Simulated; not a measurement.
The parent structure is BeSe in the zinc blende structure (space group F-43m, No. 216; a = 5.082 Å).

Structures relaxed with LDA/PAW, no spin-orbit coupling.

Base:

Simulated powder pattern, Cu Kα1, λ = 1.54056 Å (kinematic, ideal powder, no thermal factors, no anomalous dispersion; the 14 strongest lines at most, above 2 %, up to 2θ = 90°):

```
2θ (°)  I/Imax (%)    hkl
------  ----------  -----
30.44          100  (111)
35.30           42  (200)
50.77           40  (220)
60.36           41  (311)
63.35           10  (222)
74.65          6.3  (400)
82.71           17  (331)
85.36           13  (420)
```

Perturbation: the cell is scaled by 1.0100 in all directions, atoms relaxed at fixed cell.

Task: Where do the lines fall after the change?

Result: 
Simulated powder pattern, Cu Kα1, λ = 1.54056 Å (kinematic, ideal powder, no thermal factors, no anomalous dispersion; the 14 strongest lines at most, above 2 %, up to 2θ = 90°):

```json
[
 {"2θ (°)": "30.13", "I/Imax (%)": "100", "hkl": "(111)"},
 {"2θ (°)": "34.93", "I/Imax (%)": "42", "hkl": "(200)"},
 {"2θ (°)": "50.24", "I/Imax (%)": "40", "hkl": "(220)"},
 {"2θ (°)": "59.70", "I/Imax (%)": "41", "hkl": "(311)"},
 {"2θ (°)": "62.65", "I/Imax (%)": "10", "hkl": "(222)"},
 {"2θ (°)": "73.79", "I/Imax (%)": "6.4", "hkl": "(400)"},
 {"2θ (°)": "81.72", "I/Imax (%)": "17", "hkl": "(331)"},
 {"2θ (°)": "84.32", "I/Imax (%)": "13", "hkl": "(420)"}
]
```

The indices refer to the base's conventional cell; one index is shown for lines that coincide.

The cells carry an imposed strain or load. Stability against distortions was not tested.
